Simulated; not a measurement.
## Fault energy of cubic InP on sliding a {111} glide plane along <110>

Cell of 6 layers at fixed height, atoms free along the normal alone. Materials are held in the type named, stable or not.

Level of theory: PBE (plane waves to 420 eV, PAW). Spin–orbit coupling is left out; PBE gaps are too small against experiment.

```tsv
slide (a/2<110>)	γ (mJ/m²)
0.1	580
0.2	1692
0.3	2537
0.4	3004
```
